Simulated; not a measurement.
Start from Ti in the hcp (Mg type) structure (space group P6_3/mmc, No. 194; relaxed with 0.1 eV smearing).

```
Ti
1.0
    2.93978     0.00000     0.00000
   -1.46989     2.54593     0.00000
    0.00000     0.00000     4.65400
Ti
2
Cartesian
  0.00000   1.69728   3.49050
  1.46989   0.84864   1.16350
```

Cartesian axes are those of the cell as printed.

All numbers come from PBE, scalar-relativistic without spin-orbit coupling.

One change was made to it. In uniaxial strain the other cell strains are held at zero; in biaxial strain the cell is relaxed along the plane normal. The atoms are relaxed in each case. Results:

```csv
quantity,base,after
pressure (mean of the normal stresses),0.0 GPa,-4.5 GPa
shortest interatomic distance,2.880 Å,2.862 Å
```

Which change produced these results?
(A) uniaxial strain ε_xx = +4.31 %
(B) biaxial strain +4.03 %, plane normal [001]
(C) uniaxial strain ε_zz = +4.51 %
(D) isotropic strain +0.76 %
(E) uniaxial strain ε_yy = −1.14 %

B, biaxial strain +4.03 %, plane normal [001]. For comparison, the shortest interatomic distance in the other runs: uniaxial strain ε_xx = +4.31 % gives 2.890 Å; isotropic strain +0.76 % gives 2.902 Å; uniaxial strain ε_yy = −1.14 % gives 2.870 Å; uniaxial strain ε_zz = +4.51 % gives 2.940 Å.

No symmetry-breaking start was tried, so stability is untested. Competing phases were not computed, and the real material may leave this structure well within this range. The final runs are not spin-polarised.
